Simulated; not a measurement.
# LiCl: 1 layer

Take LiCl in the rock salt structure (space group Fm-3m, No. 225; a = 5.1506 Å) as the base. Axes: x, y, z lie along the cube axes.

The change: a free-standing slab of 1 layer (2 atoms, 2 a layer) is cut normal to the z axis, with 15 Å of vacuum and the in-plane cell held at bulk; forces were under the threshold from the start, so the atoms kept their bulk positions.

All numbers come from plane-wave PAW DFT at the PBE level (unnamed code 420 eV), no SOC, earlier PAW set. Settings: 9×9×1 k-points, 0.05 eV Fermi–Dirac smearing, for the changed cell.

The shortest interatomic distance remains 2.575 Å and the band gap drops by 1.02 eV (6.26 eV → 5.24 eV). The gap character comes out as indirect, X → Γ and the smallest direct gap decreases by 0.69 eV (6.26 eV → 5.57 eV).

Final structure:

```
LiCl
1.0
    3.64203     0.00000     0.00000
    0.00000     3.64203     0.00000
    0.00000     0.00000    15.00000
Li Cl
1 1
Cartesian
  0.91051  -0.91051   7.50000
  2.73153   0.91051   7.50000
```

Stability against distortions was not tested. Labels are those of the standard path for the cell's own space group.
